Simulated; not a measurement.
KBr (Fm-3m), PBEsol with spin-orbit coupling, rigid bands: Condition of this run: spin-orbit coupling switched on. band gap 4.18 eV, N_c = 5.92e18 cm⁻³ and N_v = 1.59e20 cm⁻³ at 300 K, conductivity masses of 0.379 mₑ (electrons) and 2.49 mₑ (holes). Take k_BT = 0.02585 eV.

A film of it is 2 nm thick. Estimate the confinement energies in an infinite well.

ħ²π²/(2m t²) = 0.376 eV·nm²/(m/mₑ × t²) gives 248 meV for electrons and 37.8 meV for holes, so the gap would widen to about 4.47 eV. Finite barriers and nonparabolic bands lower this, and with several valleys or bands the heaviest mass along the normal sets the lowest level, not this average.

Find the intrinsic carrier density and the intrinsic Fermi level.

n_i = √(N_c N_v) exp(−E_g/2k_BT) = 3.07e19 × exp(−80.84) = 2.4e-16 cm⁻³. The level lies (k_BT/2) ln(N_v/N_c) = 43 meV from mid-gap (positive towards the conduction band). Each 0.1 eV added to the gap lowers n_i by a factor of 6.9.

What thermal injection velocity √(2k_BT/πm) limits a ballistic channel?

8.74e6 cm/s for electrons and 3.41e6 cm/s for holes, a ratio of √(m_h/m_e) = 2.56, for dilute carriers.

Rigid, parabolic bands with the computed gap; masses take one relaxation time for all states.
